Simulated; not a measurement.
Starting structure for Cu on the 1x1 (111) surface of fcc Au (the real clean face reconstructs), one in a 2x2 cell, started at the site 'hollow Au-Au-Au over Au at depth 4.8 Å'.

```yaml
crystal:
  lattice:
    - [5.87918, 0.00000, 0.00000]
    - [-2.93959, 5.09152, 0.00000]
    - [0.00000, 0.00000, 26.50000]
  atoms:
    - { symbol: Au, position: [0.16667, 0.33333, 0.36414] }
    - { symbol: Au, position: [0.16667, 0.83333, 0.36414] }
    - { symbol: Au, position: [0.66667, 0.33333, 0.36414] }
    - { symbol: Au, position: [0.66667, 0.83333, 0.36414] }
    - { symbol: Au, position: [0.33333, 0.16667, 0.45529] }
    - { symbol: Au, position: [0.33333, 0.66667, 0.45529] }
    - { symbol: Au, position: [0.83333, 0.16667, 0.45529] }
    - { symbol: Au, position: [0.83333, 0.66667, 0.45529] }
    - { symbol: Au, position: [0.00000, 0.00000, 0.54471] }
    - { symbol: Au, position: [0.00000, 0.50000, 0.54471] }
    - { symbol: Au, position: [0.50000, 0.00000, 0.54471] }
    - { symbol: Au, position: [0.50000, 0.50000, 0.54471] }
    - { symbol: Au, position: [0.16667, 0.33333, 0.63586] }
    - { symbol: Au, position: [0.16667, 0.83333, 0.63586] }
    - { symbol: Au, position: [0.66667, 0.33333, 0.63586] }
    - { symbol: Au, position: [0.66667, 0.83333, 0.63586] }
    - { symbol: Cu, position: [0.33333, 0.16667, 0.71737] }
```

The numbers are results of PBE (plane waves to 420 eV, PAW), not measurements.

Slab: 17 atoms, 7.2 Å thick at the start under the adsorbate (thin: gaps and levels are the slab's own); k 6x6x1, smearing 0.1 eV, dipole-corrected; 8 atoms held, the rest relaxed; symmetry of the start imposed; no spin, no spin-orbit, no U, no dispersion correction. Held atoms (counted from 1): 1, 2, 3, 4, 5, 6, 7, 8.

Which atoms move most when this structure relaxes, how far, and what energy is gained?

the energy falls by 0.24 eV. At the end it is bonded to 3 Au. In PBE it is, or lies within 0.03 eV of, the lowest of the starts that converged. Moves over a fifth of the largest (Å, atoms counted from 1):

```
atom    Δx    Δy     Δz
----  ----  ----  -----
Cu17  0.00  0.00  -0.29
```

Path of the relaxation:

| step | E − E_final (eV) | largest force component (eV/Å) |
|---|---|---|
| 1 | 0.242 | 1.321 |
| 2 | 0.019 | 0.445 |
| 3 | 0.003 | 0.196 |
| 4 | 0.000 | 0.027 |
| 5 | 0.000 | 0.027 |
